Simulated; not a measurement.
A geometry from early in the relaxation of the (111) surface of diamond, 2x1 π-bonded chains, buckling started the other way (bottom of the slab: 2 H on 2 bottom sites).

```xyz
18
Lattice="2.5255 0.0000 0.0000 0.0000 4.3742 0.0000 0.0000 0.0000 24.0000" Properties=species:S:1:pos:R:3 pbc="T T T"
C      0.0000     0.0000     9.2297
C      1.2627     2.1871     9.2297
C      0.0000     1.4581     9.7452
C      1.2627     3.6452     9.7452
C      0.0000     1.4679    11.2756
C      1.2627     3.6373    11.2869
C      1.2627     0.7303    11.7434
C      0.0000     2.9179    11.8236
C      1.2627     0.7384    13.2470
C      0.0000     2.9270    13.3906
C      0.0000     0.0672    13.8139
C      1.2627     2.1580    13.8685
C      0.0000     0.6677    15.2733
C      1.2627     1.4944    15.3003
C      0.0000     3.6244    15.9611
C      1.2627     2.8977    15.8300
H      0.0000    -0.0001     8.1139
H      1.2627     2.1871     8.1136
```

Slab: 18 atoms, 7.8 Å thick at the start with caps and adatoms (thin: gaps and levels are the slab's own); k 11x6x1, smearing 0.025 eV, dipole-corrected; one frame; held to the start's symmetry, so lower structures may exist; no spin, no spin-orbit, no U.

Task: Which of the free atoms feel forces over three tenths of the largest in PBE, and what are they? Held atoms (counted from 1): 1, 2, 3, 4.

Result: 

```
atom  Fx (eV/Å)     Fy     Fz
----  ---------  -----  -----
C16        0.00   2.03   3.09
C13        0.00  -2.58   1.02
C12        0.00  -1.31  -2.27
C14        0.00   2.42   0.76
C11        0.00   0.92  -1.17
C9         0.00  -0.13  -1.31
C15        0.00  -1.20  -0.42
C10        0.00  -0.22   1.18
```
